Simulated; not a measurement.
Start from ZnGeP$_{2}$ in the chalcopyrite structure (space group I-42d, No. 122; a = 5.4999 Å, c = 10.8444 Å). Axes: x, y, z lie along a, b, c of the conventional cell.

All numbers come from plane-wave PAW DFT at the PBE level (unnamed code 420 eV), spin-orbit coupling left out.

Perturbation: uniaxial strain ε_xx = +4.35 %, all other strain components held at zero; the atoms relax in the strained cell.

Question: Predict the stress tensor and what it implies for the stiffness.

Answer: Stress of the strained cell less that of the base (GPa, compression positive):
```
  -4.89    0.00    0.00
   0.00   -1.84    0.00
   0.00    0.00   -1.90
```

Then −Δσ_ii/ε with ε = 0.0435 gives secant stiffness values (nonlinear terms included at this strain): C11 ≈ 112 GPa, C12 ≈ 42 GPa and C13 ≈ 44 GPa.

As a check, the harmonic strain energy −½ V₀ Δσ:ε is 14 meV/atom; the computed energy rise is 14 meV/atom.

Whether these cells are dynamically stable was not tested.
